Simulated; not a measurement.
Start of a relaxation of hcp Ti (0 0 1) on Si0.875Ge0.125, ordered (1 1 1), P on 4 of 4 substrate sites at each interface (film strained to the substrate, started from cuts of the bulks and a machine-learned relaxation; slabs P8Si28Ge4 and Ti28, which can lie off the formulas), prepared with a machine-learned potential:

```
CELL_PARAMETERS angstrom
      7.77865     0.00000    -0.01469
     -3.88933     6.73651     0.01737
     -3.61631     2.84814    25.12663
ATOMIC_POSITIONS crystal
  P  0.08808 0.20092 0.02822
  P  0.61425 0.71037 0.02899
  Si 0.12878 0.16179 0.11916
  Si 0.62701 0.66551 0.11974
  P  0.55980 0.24054 0.02940
  P  0.13635 0.68379 0.02800
  Si 0.62235 0.16153 0.11728
  Si 0.13725 0.66527 0.11884
  Ge 0.80552 0.48378 0.15051
  Si 0.30376 0.98278 0.15068
  Si 0.83068 0.44141 0.24695
  Si 0.32773 0.94378 0.24538
  Si 0.30402 0.48065 0.15105
  Si 0.80354 0.98456 0.14904
  Si 0.32813 0.43766 0.24557
  Si 0.83410 0.94482 0.24464
  Ge 0.50571 0.76181 0.27764
  Si 0.00503 0.26140 0.27750
  Si 0.52983 0.71955 0.37436
  Si 0.02744 0.22211 0.37244
  Si 0.00472 0.76158 0.27762
  Si 0.50533 0.26136 0.27766
  Si 0.02734 0.71645 0.37261
  Si 0.53339 0.22242 0.37251
  Ge 0.20429 0.04009 0.40449
  Si 0.70466 0.53927 0.40497
  Si 0.22728 0.99861 0.50077
  Si 0.72614 0.49873 0.49975
  Si 0.70478 0.04062 0.40485
  Si 0.20300 0.53869 0.40499
  Si 0.72592 0.99582 0.49958
  Si 0.22748 0.49717 0.49978
  Ge 0.90200 0.31372 0.53755
  Si 0.40038 0.81678 0.52901
  P  0.97911 0.31758 0.63367
  P  0.41465 0.78725 0.61961
  Si 0.40251 0.31983 0.53048
  Si 0.89933 0.81722 0.52984
  P  0.41935 0.25264 0.62180
  P  0.91884 0.78173 0.62128
  Ti 0.34524 0.45243 0.67162
  Ti 0.74051 0.44581 0.67052
  Ti 0.49247 0.01825 0.68830
  Ti 0.91829 0.19919 0.72247
  Ti 0.13431 0.65282 0.67845
  Ti 0.70826 0.82646 0.67670
  Ti 0.12768 0.04796 0.67876
  Ti 0.14800 0.12609 0.79208
  Ti 0.53607 0.29028 0.76230
  Ti 0.25210 0.85126 0.77723
  Ti 0.67832 0.94716 0.79292
  Ti 0.96310 0.43574 0.78493
  Ti 0.39084 0.57367 0.77082
  Ti 0.84254 0.72022 0.76842
  Ti 0.38246 0.31254 0.87184
  Ti 0.80584 0.48141 0.86285
  Ti 0.51683 0.03293 0.85968
  Ti 0.97680 0.18487 0.87627
  Ti 0.25156 0.60472 0.86657
  Ti 0.65388 0.72288 0.88704
  Ti 0.08417 0.85573 0.88878
  Ti 0.21131 0.02197 0.98471
  Ti 0.61822 0.21775 0.94387
  Ti 0.39560 0.80150 0.96340
  Ti 0.82145 0.98934 0.96575
  Ti 0.03233 0.43825 0.96042
  Ti 0.39097 0.42829 0.97449
  Ti 0.80630 0.60063 0.98482
```

Calculation: PBE (plane waves to 420 eV, PAW). Spin–orbit coupling is left out; the runs are not spin-polarised. Its k-point mesh 4×4×1, Fermi–Dirac width 0.05 eV.

Held fixed: cell quantities a, b, gamma; free forces relaxed under 0.04 eV/Å.

Task: What does it relax into, and how much energy is released?

Result: The energy falls by 3.165 eV, and the end has space group P1.

```
CELL_PARAMETERS angstrom
      7.77035     0.00485    -0.35968
     -3.88110     6.73170     0.35920
     -4.72508     3.47658    25.10569
ATOMIC_POSITIONS crystal
  P  0.99614 0.26602 0.00443
  P  0.52976 0.72584 0.03302
  Si 0.04669 0.19662 0.10384
  Si 0.55222 0.68498 0.12199
  P  0.46672 0.22446 0.02283
  P  0.10672 0.75108 0.03454
  Si 0.54143 0.17341 0.11395
  Si 0.07521 0.68743 0.12198
  Ge 0.73380 0.49463 0.14649
  Si 0.22789 0.00918 0.14639
  Si 0.78624 0.43747 0.24446
  Si 0.27728 0.94750 0.24246
  Si 0.23196 0.48292 0.15042
  Si 0.74174 0.00894 0.14507
  Si 0.28162 0.43036 0.24560
  Si 0.78716 0.94772 0.24138
  Ge 0.46245 0.75735 0.27413
  Si 0.96491 0.25161 0.27681
  Si 0.50824 0.69736 0.37325
  Si 0.00438 0.19623 0.37195
  Si 0.95999 0.75477 0.27379
  Si 0.46851 0.25366 0.27681
  Si 0.00080 0.68967 0.36936
  Si 0.51368 0.19723 0.37228
  Ge 0.18574 0.00596 0.40168
  Si 0.68865 0.50964 0.40395
  Si 0.22885 0.94365 0.49843
  Si 0.73051 0.45194 0.50043
  Si 0.69177 0.01090 0.40596
  Si 0.18514 0.50910 0.40306
  Si 0.73491 0.95252 0.50224
  Si 0.22866 0.45124 0.49890
  Ge 0.91824 0.26506 0.54006
  Si 0.41333 0.76272 0.53025
  P  0.02743 0.25071 0.63890
  P  0.46501 0.71082 0.62130
  Si 0.40338 0.26103 0.52600
  Si 0.91327 0.76622 0.53136
  P  0.42928 0.17704 0.61621
  P  0.96884 0.72720 0.62282
  Ti 0.40631 0.37321 0.67284
  Ti 0.77869 0.36693 0.64743
  Ti 0.54223 0.94210 0.68100
  Ti 0.91509 0.09877 0.72877
  Ti 0.20337 0.59444 0.68505
  Ti 0.75033 0.68913 0.68744
  Ti 0.16399 0.98598 0.68164
  Ti 0.29893 0.22030 0.77699
  Ti 0.69335 0.30956 0.75625
  Ti 0.40436 0.90138 0.77202
  Ti 0.78943 0.02543 0.82598
  Ti 0.09924 0.43833 0.78907
  Ti 0.54464 0.64005 0.77380
  Ti 0.02956 0.78471 0.78213
  Ti 0.36714 0.36463 0.87377
  Ti 0.78145 0.49924 0.84883
  Ti 0.51512 0.09426 0.86450
  Ti 0.00118 0.30711 0.89689
  Ti 0.29882 0.69146 0.87151
  Ti 0.70063 0.70290 0.90685
  Ti 0.10620 0.96338 0.87105
  Ti 0.09439 0.03808 0.97374
  Ti 0.67562 0.31586 0.95158
  Ti 0.37625 0.93023 0.97098
  Ti 0.71805 0.96444 0.96095
  Ti 0.03829 0.61385 0.95185
  Ti 0.35692 0.48131 0.97028
  Ti 0.74721 0.59244 0.02228
```
